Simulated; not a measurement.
Start of a relaxation of (GaN)7/(NbN)7 rock salt (110) superlattice on MgO (GaN and NbN held in this type, which need not be the stable form):

```
CELL_PARAMETERS angstrom
      3.00776     0.00000     0.00000
      0.00000     4.25361     0.00000
      0.00000     0.00000    21.89650
ATOMIC_POSITIONS crystal
  Ga 0.00000 0.00000 0.00000
  N  0.00000 0.50000 0.00000
  Ga 0.50000 0.50000 0.06923
  N  0.50000 0.00000 0.06923
  Ga 0.00000 0.00000 0.13846
  N  0.00000 0.50000 0.13846
  Ga 0.50000 0.50000 0.20769
  N  0.50000 0.00000 0.20769
  Ga 0.00000 0.00000 0.27692
  N  0.00000 0.50000 0.27692
  Ga 0.50000 0.50000 0.34615
  N  0.50000 0.00000 0.34615
  Ga 0.00000 0.00000 0.41538
  N  0.00000 0.50000 0.41538
  Nb 0.50000 0.50000 0.48681
  N  0.50000 0.00000 0.48681
  Nb 0.00000 0.00000 0.56044
  N  0.00000 0.50000 0.56044
  Nb 0.50000 0.50000 0.63407
  N  0.50000 0.00000 0.63407
  Nb 0.00000 0.00000 0.70769
  N  0.00000 0.50000 0.70769
  Nb 0.50000 0.50000 0.78132
  N  0.50000 0.00000 0.78132
  Nb 0.00000 0.00000 0.85494
  N  0.00000 0.50000 0.85494
  Nb 0.50000 0.50000 0.92857
  N  0.50000 0.00000 0.92857
```

The numbers are results of PBE (plane waves to 420 eV, PAW), not measurements. Scalar-relativistic, without spin–orbit coupling; the runs are not spin-polarised. Its k-point mesh 12×9×2, Fermi–Dirac width 0.05 eV.

Held fixed: cell quantities a, b, angles; free forces relaxed under 0.02 eV/Å.

Q: What does it relax into, and how much energy is released?

A: The energy falls by 1.154 eV, and the end has space group Pmmm, which the start had and the run cannot lower.

```
CELL_PARAMETERS angstrom
      3.00776     0.00000     0.00000
      0.00000     4.25361     0.00000
      0.00000     0.00000    22.18484
ATOMIC_POSITIONS crystal
  Ga 0.00000 0.00000 0.00530
  N  0.00000 0.50000 0.00080
  Ga 0.50000 0.50000 0.07016
  N  0.50000 0.00000 0.07107
  Ga 0.00000 0.00000 0.14004
  N  0.00000 0.50000 0.13879
  Ga 0.50000 0.50000 0.20769
  N  0.50000 0.00000 0.20769
  Ga 0.00000 0.00000 0.27535
  N  0.00000 0.50000 0.27659
  Ga 0.50000 0.50000 0.34523
  N  0.50000 0.00000 0.34431
  Ga 0.00000 0.00000 0.41008
  N  0.00000 0.50000 0.41458
  Nb 0.50000 0.50000 0.49296
  N  0.50000 0.00000 0.47878
  Nb 0.00000 0.00000 0.55426
  N  0.00000 0.50000 0.56665
  Nb 0.50000 0.50000 0.63846
  N  0.50000 0.00000 0.63056
  Nb 0.00000 0.00000 0.70769
  N  0.00000 0.50000 0.70769
  Nb 0.50000 0.50000 0.77693
  N  0.50000 0.00000 0.78482
  Nb 0.00000 0.00000 0.86112
  N  0.00000 0.50000 0.84873
  Nb 0.50000 0.50000 0.92242
  N  0.50000 0.00000 0.93661
```
